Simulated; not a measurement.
A periodic model of partly ordered Al32O48 on rock-salt TiN (001): Atoms 1 to 64 are the crystal's; the lateral cell is the crystal's, and c was relaxed. No test for moments was run.

```
CELL_PARAMETERS angstrom
      8.49380     0.00000     0.00000
      0.00000     8.49380     0.00000
      0.00000     0.00000    20.23629
ATOMIC_POSITIONS crystal
  N  0.24175 0.24362 0.00272
  N  0.99241 0.99406 0.00312
  N  0.23901 0.74231 0.01101
  N  0.99104 0.49300 0.01100
  N  0.74026 0.23933 0.00284
  N  0.49003 0.99474 0.99766
  N  0.73872 0.74010 0.00800
  N  0.49123 0.49246 0.01087
  N  0.23989 0.99212 0.11047
  N  0.99031 0.24257 0.11198
  N  0.23982 0.49216 0.11288
  N  0.98957 0.74263 0.11163
  N  0.74014 0.99132 0.10856
  N  0.49033 0.24238 0.11089
  N  0.74007 0.49183 0.11289
  N  0.48983 0.74241 0.11115
  N  0.23938 0.24117 0.21755
  N  0.98943 0.99211 0.21640
  N  0.23902 0.74187 0.21787
  N  0.98903 0.49224 0.21945
  N  0.73954 0.24157 0.21594
  N  0.48973 0.99172 0.21493
  N  0.73923 0.74243 0.21839
  N  0.48921 0.49191 0.21779
  N  0.24034 0.99031 0.31854
  N  0.98720 0.24241 0.32762
  N  0.24137 0.49134 0.32752
  N  0.98886 0.74193 0.32408
  N  0.73946 0.99289 0.31884
  N  0.49076 0.24166 0.33007
  N  0.73563 0.49395 0.33027
  N  0.48682 0.74136 0.32545
  Ti 0.99580 0.25456 0.01271
  Ti 0.24147 0.98333 0.01166
  Ti 0.99376 0.73263 0.01009
  Ti 0.24075 0.50027 0.01003
  Ti 0.48927 0.25274 0.01210
  Ti 0.73756 0.97761 0.00861
  Ti 0.48790 0.73470 0.00741
  Ti 0.73749 0.50015 0.01049
  Ti 0.99021 0.99216 0.11143
  Ti 0.24034 0.24258 0.11328
  Ti 0.99013 0.49236 0.11638
  Ti 0.23984 0.74207 0.11543
  Ti 0.49026 0.99027 0.11145
  Ti 0.74024 0.24125 0.11252
  Ti 0.49003 0.49432 0.11609
  Ti 0.73902 0.74210 0.11457
  Ti 0.98889 0.24137 0.21555
  Ti 0.23777 0.99221 0.21316
  Ti 0.98856 0.74296 0.21562
  Ti 0.23847 0.49069 0.21697
  Ti 0.48992 0.24032 0.21491
  Ti 0.74167 0.99200 0.21277
  Ti 0.48929 0.74337 0.21605
  Ti 0.74000 0.49205 0.21701
  Ti 0.98902 0.98430 0.31965
  Ti 0.23881 0.22688 0.31710
  Ti 0.98600 0.50105 0.31806
  Ti 0.23031 0.75203 0.31618
  Ti 0.49009 0.99096 0.31455
  Ti 0.73832 0.23145 0.31500
  Ti 0.48901 0.49232 0.31353
  Ti 0.74802 0.75425 0.31828
  Al 0.12263 0.87033 0.76523
  Al 0.45253 0.97892 0.89584
  Al 0.75143 0.94588 0.81225
  Al 0.76518 0.76979 0.51030
  Al 0.25076 0.25393 0.89983
  Al 0.35374 0.61463 0.86562
  Al 0.19405 0.47980 0.62157
  Al 0.95908 0.22692 0.42323
  Al 0.84384 0.16446 0.68393
  Al 0.46736 0.98490 0.72393
  Al 0.86306 0.60304 0.74960
  Al 0.84797 0.11766 0.55350
  Al 0.99951 0.53704 0.51296
  Al 0.23112 0.23333 0.72336
  Al 0.49846 0.20787 0.42611
  Al 0.12697 0.87673 0.46567
  Al 0.76038 0.24466 0.90674
  Al 0.84896 0.85837 0.65970
  Al 0.22796 0.20419 0.52105
  Al 0.00344 0.98158 0.90442
  Al 0.54027 0.29376 0.80310
  Al 0.37154 0.60446 0.73941
  Al 0.48379 0.98673 0.52140
  Al 0.98937 0.29036 0.81066
  Al 0.48435 0.76440 0.41970
  Al 0.70940 0.49553 0.42704
  Al 0.75814 0.48789 0.60944
  Al 0.86339 0.61726 0.87567
  Al 0.49679 0.24528 0.61279
  Al 0.23979 0.48124 0.42128
  Al 0.49639 0.77602 0.61999
  Al 0.42099 0.55908 0.53286
  O  0.74953 0.24591 0.81268
  O  0.24858 0.45701 0.70534
  O  0.76227 0.01393 0.90137
  O  0.25035 0.71684 0.79716
  O  0.25501 0.99134 0.51703
  O  0.20664 0.26144 0.81201
  O  0.98430 0.75253 0.50629
  O  0.93619 0.02383 0.62297
  O  0.74055 0.99103 0.71760
  O  0.46967 0.49685 0.80426
  O  0.72552 0.73641 0.60887
  O  0.26901 0.26840 0.60976
  O  0.48260 0.76708 0.70701
  O  0.00346 0.22317 0.51372
  O  0.50885 0.76180 0.52156
  O  0.48119 0.50917 0.44325
  O  0.98965 0.49623 0.60053
  O  0.00661 0.01376 0.42110
  O  0.70237 0.72218 0.42491
  O  0.53308 0.98290 0.81025
  O  0.27176 0.26022 0.42958
  O  0.49021 0.98584 0.42675
  O  0.01054 0.45784 0.42779
  O  0.96282 0.50026 0.81281
  O  0.73646 0.24481 0.61252
  O  0.47931 0.21970 0.88907
  O  0.75616 0.48757 0.69676
  O  0.25252 0.47143 0.91067
  O  0.25105 0.00890 0.72564
  O  0.97915 0.97629 0.81291
  O  0.48966 0.99501 0.61841
  O  0.54154 0.45543 0.59231
  O  0.22304 0.47716 0.51545
  O  0.77894 0.53161 0.51417
  O  0.98539 0.75636 0.71047
  O  0.47174 0.21585 0.71783
  O  0.76673 0.72964 0.81037
  O  0.98794 0.76064 0.91117
  O  0.23466 0.02168 0.90429
  O  0.98736 0.22445 0.90049
  O  0.26051 0.72849 0.42759
  O  0.71927 0.97893 0.51923
  O  0.47375 0.20229 0.51967
  O  0.45971 0.76308 0.90641
  O  0.72882 0.27152 0.42790
  O  0.00749 0.24315 0.72230
  O  0.31975 0.65387 0.60537
  O  0.74925 0.46592 0.91163
```

These are PBE, scalar-relativistic without spin-orbit coupling (plane waves to 420 eV, PAW) values and carry that method's errors.

The film was packed at random, melted and quenched on the CHGNet potential while the crystal's atoms were held, annealed with the faces free, and all was then relaxed with DFT. O and N atoms were pushed apart under 1.9 Å during the dynamics, to hinder bonds among them. The hot cell started wider than the set density and was brought back towards it in steps. It is the lowest in DFT energy of 8 quenches. It is a model cell: composition and starting density were chosen by hand. No dispersion term was used.

Cut-offs for bonds: N-N 1.70 Å, N-Ti 2.48 Å, N-Al 2.30 Å, N-O 1.64 Å, Ti-Ti 3.12 Å, Ti-Al 2.89 Å, Ti-O 2.49 Å, Al-Al 2.66 Å, Al-O 2.42 Å, O-O 1.58 Å. Two cations that share two anions don't count as bonded, nor two that share one unless they lie closer than Ti-Ti 3.04 Å, Ti-Al 2.81 Å, Al-Al 2.59 Å.

Question: Which bonds join crystal and film, and how many per nm² of interface (two interfaces a cell)?

Answer: Ti-O: 14 (9.7 per nm²), N-Al: 9 (6.2 per nm²).

Question: Give the coordination and bond lengths of the film's atoms.

Answer: 
- Mean coordination of Al by anions: 5.03 (10 with 4, 11 with 5, 11 with 6)
- Mean coordination of O: 3.46 (1 with 2, 27 with 3, 17 with 4, 3 with 5)
- Mean Al-O bond: 1.913 Å (spread 0.121 Å, 152 counted)
- Bond angle at Al: mean 106.4°, spread 27.8°
- Bond angle at O: mean 111.3°, spread 22.2°
